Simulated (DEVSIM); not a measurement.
System: In0.49Ga0.51P p-i-n diode, at 300 K.

| layer (left to right) | material | thickness (μm) | Nd (cm⁻³) | Na (cm⁻³) | τn (s) | τp (s) |
|---|---|---|---|---|---|---|
| 1 | In0.49Ga0.51P | 0.660 | - | 1.1e17 | 4.8e-10 | 4.8e-10 |
| 2 | In0.49Ga0.51P | 1.20 | 2.4e12 | - | 4.8e-10 | 4.8e-10 |
| 3 | In0.49Ga0.51P | 0.210 | 1.4e16 | - | 4.8e-10 | 4.8e-10 |

Left contact: ohmic. Right contact: ohmic. Voltage is applied to the left contact. Recombination: SRH at mid-gap, Auger. Mobility is μmin + (μ − μmin)/(1 + (N/Nref)^α).

This is a model device: material constants are rounded textbook-type values typed into the input, and sizes, dopings and lifetimes were drawn at random. Values at 300 K.

```tsv
parameter	In0.49Ga0.51P
gap (eV)	1.89
affinity (eV)	4
permittivity	11.8
Nc (cm⁻³)	9e17
Nv (cm⁻³)	1.3e19
μn (cm²/Vs)	1500
μp (cm²/Vs)	80
μn,min	400
μp,min	15
Nref,n	2e16
Nref,p	1.5e17
αn	0.7
αp	0.8
Cn (cm⁶/s)	3e-30
Cp (cm⁶/s)	3e-30
```

Simulated with DEVSIM: 1D drift-diffusion, Boltzmann statistics, complete ionisation; no tunnelling, impact ionisation, image-force lowering or self-heating.

Problem. Tabulate band edges, carrier densities and field at zero bias.

Solution. Energies count from the Fermi level of the right contact; mesh points crowd at the junctions.

| x (μm) | Ec (eV) | Ev (eV) | n (cm⁻³) | p (cm⁻³) | field (V/cm) |
|---|---|---|---|---|---|
| 0.000 | 1.767 | -0.123 | < 1e2 | 1.1e17 | ≈ 0 |
| 0.02340 | 1.767 | -0.123 | < 1e2 | 1.1e17 | ≈ 0 |
| 0.07149 | 1.767 | -0.123 | < 1e2 | 1.1e17 | ≈ 0 |
| 0.1593 | 1.767 | -0.123 | < 1e2 | 1.1e17 | ≈ 0 |
| 0.3913 | 1.767 | -0.123 | < 1e2 | 1.1e17 | ≈ 0 |
| 0.5367 | 1.767 | -0.123 | < 1e2 | 1.1e17 | ≈ 0 |
| 0.6075 | 1.766 | -0.124 | < 1e2 | 1.1e17 | -440 |
| 0.6530 | 1.748 | -0.143 | < 1e2 | 5.2e16 | -14000 |
| 0.6735 | 1.711 | -0.179 | < 1e2 | 1.3e16 | -16000 |
| 0.7099 | 1.658 | -0.232 | < 1e2 | 1.7e15 | -13000 |
| 0.7866 | 1.558 | -0.332 | < 1e2 | 3.5e13 | -13000 |
| 1.008 | 1.272 | -0.618 | < 1e2 | 5.4e8 | -13000 |
| 1.329 | 0.857 | -1.033 | 3600 | < 1e2 | -13000 |
| 1.599 | 0.509 | -1.381 | 2.6e9 | < 1e2 | -13000 |
| 1.773 | 0.284 | -1.606 | 1.5e13 | < 1e2 | -13000 |
| 1.828 | 0.214 | -1.676 | 2.3e14 | < 1e2 | -13000 |
| 1.856 | 0.178 | -1.712 | 9.2e14 | < 1e2 | -13000 |
| 1.876 | 0.154 | -1.736 | 2.4e15 | < 1e2 | -10000 |
| 1.925 | 0.121 | -1.769 | 8.3e15 | < 1e2 | -3600 |
| 1.988 | 0.110 | -1.780 | 1.3e16 | < 1e2 | -680 |
| 2.037 | 0.108 | -1.782 | 1.4e16 | < 1e2 | -190 |
| 2.070 | 0.108 | -1.782 | 1.4e16 | < 1e2 | -130 |
